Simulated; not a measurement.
# BP, response to strain

Take BP in the zinc blende structure (space group F-43m, No. 216; a = 4.520 Å) as the base. Axes: x, y, z lie along the cube axes.

Strains are applied to the cell and any free atomic positions relax.

All numbers come from DFT with PBEsol, PAW potentials and a 420 eV plane-wave cutoff, scalar-relativistic without spin-orbit coupling.

Candidates:
(a) uniaxial strain ε_zz = +1.00 %
(b) uniaxial strain ε_zz = −1.50 %
(c) uniaxial strain ε_zz = −2.00 %
(d) uniaxial strain ε_zz = −3.00 %
(e) uniaxial strain ε_zz = −0.50 %

Notes on the quantities. energy relative to the base: free energy F.

Order them by energy relative to the base, lowest first.

(e) uniaxial strain ε_zz = −0.50 % (+0.3 meV/atom), (a) uniaxial strain ε_zz = +1.00 % (+1.2 meV/atom), (b) uniaxial strain ε_zz = −1.50 % (+2.8 meV/atom), (c) uniaxial strain ε_zz = −2.00 % (+5.1 meV/atom), (d) uniaxial strain ε_zz = −3.00 % (+11 meV/atom)

Whether these cells are dynamically stable was not tested.
